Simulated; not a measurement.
The reference is ZnSe in the rock salt structure (space group Fm-3m, No. 225; a = 5.2705 Å; a hypothetical phase, not in the database extracts checked).

Method: PBEsol/PAW, no spin-orbit coupling.

For the base:

| Item | Result |
|---|---|
| Volume per atom | 18.30 Å³ |

Modification: a hydrostatic pressure of 3 GPa.

Question: What happens to the volume per atom?

Answer: The volume per atom drops by 0.61 Å³, from 18.30 Å³ to 17.69 Å³.

Load acts through the strain it causes; cell and atoms are relaxed under it. Stability against distortions was not tested. The base started in Pnma and relaxed to Fm-3m at this level. All final runs are without spin polarisation.
